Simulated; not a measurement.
Cell and atoms of liquid or glassy (it is in mid-quench) Si₂₀B₁₀N₃₀Hf: The frame is taken from the quench, at a set temperature of 2392 K (mean kinetic temperature of the ramp that ends there 2516 K), run with the CHGNet potential and a short-range wall. N atoms were pushed apart under 1.9 Å during the dynamics, to hinder bonds among them. The volume is set by the preparation, not predicted. It is a model cell: composition and starting density were chosen by hand, and all elements were melted together. Formal charges leave 24 electrons over. Levels lie close to the Fermi energy in this frame, and no moments were tried. The stretch lasted under a few ps.

```yaml
crystal:
  lattice:
    - [9.20574, 0.00000, 0.00000]
    - [0.00000, 9.20574, 0.00000]
    - [0.00000, 0.00000, 9.20574]
  atoms:
    - { symbol: Si, position: [0.73064, 0.48052, 0.07642] }
    - { symbol: Si, position: [0.15341, 0.46442, 0.70093] }
    - { symbol: Si, position: [0.05172, 0.62362, 0.16325] }
    - { symbol: Si, position: [0.34397, 0.67959, 0.76822] }
    - { symbol: Si, position: [0.12021, 0.14973, 0.60138] }
    - { symbol: Si, position: [0.02342, 0.04079, 0.12321] }
    - { symbol: Si, position: [0.35665, 0.23536, 0.97498] }
    - { symbol: Si, position: [0.26471, 0.88517, 0.12294] }
    - { symbol: Si, position: [0.49604, 0.41823, 0.76448] }
    - { symbol: Si, position: [0.14262, 0.60523, 0.50044] }
    - { symbol: Si, position: [0.50249, 0.06412, 0.14563] }
    - { symbol: Si, position: [0.42619, 0.76795, 0.42843] }
    - { symbol: Si, position: [0.71203, 0.77847, 0.01638] }
    - { symbol: Si, position: [0.92853, 0.67716, 0.92951] }
    - { symbol: Si, position: [0.83367, 0.09920, 0.53382] }
    - { symbol: Si, position: [0.62165, 0.88718, 0.82192] }
    - { symbol: Si, position: [0.23837, 0.35151, 0.29916] }
    - { symbol: Si, position: [0.60388, 0.20133, 0.32889] }
    - { symbol: Si, position: [0.79859, 0.01989, 0.06331] }
    - { symbol: Si, position: [0.20666, 0.83194, 0.65267] }
    - { symbol: B, position: [0.23755, 0.11214, 0.32574] }
    - { symbol: B, position: [0.81234, 0.51302, 0.71598] }
    - { symbol: B, position: [0.14826, 0.75797, 0.97237] }
    - { symbol: B, position: [0.92804, 0.35653, 0.71491] }
    - { symbol: B, position: [0.62922, 0.35650, 0.59364] }
    - { symbol: B, position: [0.45832, 0.64808, 0.13430] }
    - { symbol: B, position: [0.25733, 0.48311, 0.98569] }
    - { symbol: B, position: [0.62895, 0.88230, 0.51319] }
    - { symbol: B, position: [0.81342, 0.29184, 0.16048] }
    - { symbol: B, position: [0.03774, 0.87408, 0.53924] }
    - { symbol: N, position: [0.52136, 0.75247, 0.73141] }
    - { symbol: N, position: [0.68077, 0.95382, 0.65085] }
    - { symbol: N, position: [0.16533, 0.98680, 0.23956] }
    - { symbol: N, position: [0.88267, 0.16924, 0.17160] }
    - { symbol: N, position: [0.35438, 0.03585, 0.03877] }
    - { symbol: N, position: [0.01575, 0.71791, 0.50716] }
    - { symbol: N, position: [0.30119, 0.68661, 0.52895] }
    - { symbol: N, position: [0.64078, 0.48370, 0.70258] }
    - { symbol: N, position: [0.15033, 0.20412, 0.41468] }
    - { symbol: N, position: [0.69316, 0.37437, 0.21988] }
    - { symbol: N, position: [0.56980, 0.59823, 0.05044] }
    - { symbol: N, position: [0.94675, 0.96832, 0.96388] }
    - { symbol: N, position: [0.10418, 0.53535, 0.31427] }
    - { symbol: N, position: [0.24682, 0.03007, 0.64371] }
    - { symbol: N, position: [0.68334, 0.10558, 0.21553] }
    - { symbol: N, position: [0.63936, 0.97677, 0.98634] }
    - { symbol: N, position: [0.60128, 0.76426, 0.41337] }
    - { symbol: N, position: [0.55308, 0.27756, 0.47810] }
    - { symbol: N, position: [0.46245, 0.22151, 0.79846] }
    - { symbol: N, position: [0.06269, 0.31864, 0.64688] }
    - { symbol: N, position: [0.99223, 0.99752, 0.57839] }
    - { symbol: N, position: [0.29285, 0.48352, 0.81700] }
    - { symbol: N, position: [0.21819, 0.64840, 0.04011] }
    - { symbol: N, position: [0.39736, 0.08312, 0.31495] }
    - { symbol: N, position: [0.97196, 0.54711, 0.79016] }
    - { symbol: N, position: [0.86126, 0.60507, 0.11357] }
    - { symbol: N, position: [0.78339, 0.24509, 0.61146] }
    - { symbol: N, position: [0.26343, 0.35314, 0.08353] }
    - { symbol: N, position: [0.76771, 0.74399, 0.82695] }
    - { symbol: N, position: [0.37993, 0.74493, 0.23602] }
    - { symbol: Hf, position: [0.45876, 0.09489, 0.54389] }
```

The numbers are results of PBE, scalar-relativistic without spin-orbit coupling (plane waves to 420 eV, PAW), not measurements. Sampling: the zone centre alone; Fermi-Dirac width 0.1 eV; no spin polarisation. One k-point is coarse where levels lie close to the Fermi energy, as here: forces can move by some tenths of an eV/Å on a denser mesh.

What static pressure (without the ions' kinetic part) does the frame have on this sampling and cutoff?

41.6 kbar

Give the forces on the atoms.


| atom | Fx | Fy | Fz |
|---|---|---|---|
| Si1 | -1.90 | -1.07 | -0.47 |
| Si2 | -3.03 | 2.32 | -0.58 |
| Si3 | -0.32 | 1.02 | 0.94 |
| Si4 | 3.78 | 0.83 | -0.01 |
| Si5 | -0.23 | -1.96 | -3.12 |
| Si6 | 1.87 | 1.40 | 0.46 |
| Si7 | 2.23 | -4.67 | -0.78 |
| Si8 | 0.74 | -0.91 | -1.04 |
| Si9 | -4.50 | -4.10 | 3.24 |
| Si10 | -0.01 | -4.19 | -4.22 |
| Si11 | 0.29 | 0.05 | -0.79 |
| Si12 | 0.46 | 1.89 | -2.46 |
| Si13 | -0.27 | -1.74 | 3.66 |
| Si14 | 1.37 | 1.10 | -2.33 |
| Si15 | -2.28 | -4.19 | -0.71 |
| Si16 | 0.27 | -0.69 | -6.00 |
| Si17 | -0.40 | 2.50 | 0.92 |
| Si18 | 0.00 | 5.01 | 0.00 |
| Si19 | -2.46 | 0.58 | 2.20 |
| Si20 | 0.37 | 3.68 | 0.07 |
| B21 | 0.48 | -2.95 | -1.13 |
| B22 | 1.10 | -1.64 | 1.16 |
| B23 | -2.98 | 3.13 | 0.33 |
| B24 | -4.67 | -0.11 | -3.18 |
| B25 | 4.39 | -3.18 | -1.17 |
| B26 | -0.65 | 1.73 | 1.61 |
| B27 | -1.04 | 2.26 | 1.21 |
| B28 | 0.16 | -1.65 | 0.73 |
| B29 | -2.65 | 4.13 | 0.14 |
| B30 | 0.87 | -9.79 | -1.26 |
| N31 | -4.33 | 0.10 | 2.28 |
| N32 | -1.19 | 1.36 | -3.26 |
| N33 | -2.74 | 1.86 | 0.78 |
| N34 | 8.23 | -3.58 | -1.86 |
| N35 | -0.25 | 0.27 | -1.74 |
| N36 | -4.09 | 6.21 | 0.75 |
| N37 | 1.66 | 0.50 | 1.58 |
| N38 | 6.12 | 0.87 | -3.27 |
| N39 | 0.90 | 1.09 | -0.22 |
| N40 | 0.85 | -2.34 | 1.20 |
| N41 | 0.33 | 1.31 | 0.54 |
| N42 | 0.96 | 1.55 | 2.10 |
| N43 | 2.01 | -2.37 | 0.96 |
| N44 | 3.89 | -0.25 | 0.64 |
| N45 | -2.93 | -7.44 | -4.07 |
| N46 | -3.28 | -0.93 | -2.70 |
| N47 | 3.48 | 1.64 | 2.35 |
| N48 | -1.18 | 4.13 | 3.14 |
| N49 | -0.94 | 3.01 | 1.54 |
| N50 | -0.84 | -1.91 | 3.00 |
| N51 | -4.64 | 9.42 | 0.98 |
| N52 | 1.46 | 1.18 | 2.21 |
| N53 | 2.69 | -10.34 | -0.28 |
| N54 | 1.43 | 1.08 | 0.72 |
| N55 | -0.25 | -1.05 | 0.01 |
| N56 | 3.33 | 1.93 | -1.70 |
| N57 | -0.30 | 4.97 | 3.20 |
| N58 | -0.54 | 1.73 | -2.29 |
| N59 | 0.97 | -0.10 | 3.93 |
| N60 | 0.23 | 0.68 | -2.33 |
| Hf61 | -2.04 | -3.36 | 4.36 |
(forces in eV/Å)
